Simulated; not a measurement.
## Molecules adsorbed on Si(100)-2x1:H

Model: Si(100) 2x1 dimer surface, one row of 4 dimers, 5 layers, bottom layer H-capped and fixed, every top atom capped by H; cell 7.7 x 15.3 Å; about 5 Å thick over the host's atoms, 24 atoms held; the lower dihydride is canted and the layers over it are shifted sideways by a few tenths of an Å, alike in all states. Computed with PBE-D3(BJ) (plane waves to 420 eV, PAW). Energies are static, against the free molecule and the relaxed surface, one molecule a surface cell, each from one prepared geometry; negative means bound. Cells are small and meshes coarse, so shifts of a tenth of an eV are possible. Spin was allowed only where an open shell was expected (on metallic slabs mostly not); no spin-orbit coupling or Hubbard U.

| molecule | D3 part (eV) | adsorption energy (eV) |
|---|---|---|
| TiCl4 | -0.61 | -0.45 |
| DMZ | -0.44 | -0.39 |
| TaCl5 | -0.83 | -0.84 |
| HBr | -0.17 | -0.20 |
| SiH2Cl2 | -0.42 | -0.35 |
| WF6 | -0.36 | -0.33 |
| HF | -0.08 | ? |

Task: Fit the adsorption energy against its dispersion part for the complete rows, predict the missing entry, and say how much of the variation in binding between the fitted molecules the line accounts for.

Result: Means: D3 part -0.472, adsorption energy -0.427 eV; sum of products of deviations 0.2356, sum of squared deviations of the D3 part 0.2547; slope 0.93, intercept 0.01 eV, scatter 0.06 eV (root mean square). Prediction: 0.93 x (-0.08) + (0.01) = -0.06 eV; computed: -0.18 eV, a miss of 0.12 eV. The line accounts for 91 % of the variance of the fitted rows.

Here DMZ is dimethylzinc; TaCl5 is the monomer.
